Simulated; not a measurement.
Levels about the gap of amorphous Si$_{24}$O$_{48}$Co (73 atoms in a cell of 1081 Å³, 2.31 g/cm³; zone centre alone, so wide bands show as single levels with stretches between that a denser mesh fills), at the geometry that PBE relaxed, where it gives -0.1 GPa on a denser mesh. The participation number counts the atoms over which a state spreads; weights are charges in smoothed Voronoi cells. The levels come from a single point, so bond lengths are those of that geometry. Method of the levels: PBE, scalar-relativistic without spin-orbit coupling. Sampling: the zone centre alone; Fermi-Dirac width 0.01 eV; collinear spin, started from moments on atoms; no Hubbard U, and one spin state only, with a net moment of 1.0 μB at the end (low-spin Co; whether a high-spin state lies lower was not checked, and it would have other levels). In the spin-polarised cell the level spacing at the Fermi energy can part levels of unlike spin. At PBE the levels at both edges of the gap are localised (states mainly on the Co atom), and the nearest spread-out levels lie 5.5 eV apart at the zone centre.

The cell was made by melting and quenching with the CHGNet potential and then relaxed with DFT. O atoms were pushed apart under 1.9 Å during the dynamics, to hinder bonds among them. The hot cell started wider than the set density and was brought back towards it in steps. It is the lowest in DFT energy of 2 quenches. It is a model cell: composition and starting density were chosen by hand, and all elements were melted together. No dispersion term was used. Its density started from a set value of 2.27 and ended at 2.31 g/cm³. Cooling (nominally 400 K/ps over its main leg) ran many orders faster than in experiment, which tends to leave more defects and strain. A cell of this size samples the disorder only roughly. The volume was free in the relaxation, at fixed shape. Stress components on the final sampling reach 2.2 GPa.

```
E - E(highest filled), eV  filling  spin  participation number        largest on  weight Co  weight O  weight Si
-------------------------  -------  ----  --------------------  ----------------  ---------  --------  ---------
-1.26                       filled    up                   1.9  Co, 4 neighbours       0.70      0.27       0.03
-0.73                       filled    up                   1.2  Co, 4 neighbours       0.90      0.06       0.04
-0.57                       filled    up                   1.7  Co, 4 neighbours       0.75      0.21       0.03
-0.49                       filled    up                   1.2  Co, 4 neighbours       0.91      0.07       0.01
-0.17                       filled    dn                   1.3  Co, 4 neighbours       0.87      0.08       0.05
-0.06                       filled    dn                   1.5  Co, 4 neighbours       0.79      0.17       0.04
0.00                        filled    dn                   1.2  Co, 4 neighbours       0.91      0.07       0.02
0.93                         empty    dn                   1.3  Co, 4 neighbours       0.87      0.11       0.02
1.61                         empty    up                   4.6  Co, 4 neighbours       0.44      0.36       0.19
2.00                         empty    dn                   5.8  Co, 4 neighbours       0.40      0.41       0.19
2.64                         empty    up                  42.3  Co, 4 neighbours       0.08      0.62       0.30
2.75                         empty    dn                  18.7  Co, 4 neighbours       0.20      0.54       0.26
3.44                         empty    up                  17.9  Co, 4 neighbours       0.11      0.50       0.38
3.47                         empty    dn                  17.6  Si, 4 neighbours       0.10      0.51       0.40
```

Most localised among these is the filled level at -0.49 eV, on a Co atom, which has 4 neighbours (O 1.82 Å, O 2.04 Å, O 2.11 Å, Si 2.14 Å).
